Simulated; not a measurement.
Mg2Sn under a change: biaxial strain +2.08 %, plane normal [111], relaxed out of plane

Consider Mg2Sn (space group Fm-3m, No. 225; a = 6.747 Å; relaxed with 0.1 eV smearing). Axes: x, y, z lie along the cube axes.

Perturbation: biaxial strain +2.08 %, plane normal [111], relaxed out of plane (Cartesian); in-plane vectors clamped, the third vector and the atoms free.

Calculations: PBEsol, PAW, 420 eV (without spin-orbit coupling). Settings: 15×15×15 k-points, 0.1 eV Fermi–Dirac smearing.

| quantity | base | changed | shift |
|---|---|---|---|
| volume per atom | 25.60 Å³ | 26.38 Å³ | +0.78 Å³ |
| shortest interatomic distance | 2.922 Å | 2.912 Å | -0.0095 Å |
| energy relative to the base (free energy F) | 0 meV/atom | +6.2 meV/atom | +6.2 meV/atom |
| band gap | zero | zero | – |
| out-of-plane strain | – | -1.09 % | – |
| ratio −ε⊥/ε∥ | – | 0.53 | – |
| mean in-plane stress (compression positive) | – | -1.8 GPa | – |

Final structure (turned so that z lies along the plane normal):

```
Mg2Sn
1.0
    4.87017     0.00000     0.00000
    2.43509     4.21769     0.00000
    2.43509    -1.40590     3.85287
Mg Sn
2 1
Cartesian
  4.87017   0.00000   2.91210
  4.87017   2.81180   0.94077
  0.00000   0.00000   0.00000
```

Cost of the whole job for the changed cell (relaxation, final SCF and bands): about 70 core-seconds (a rough figure).

Whether these cells are dynamically stable was not tested.
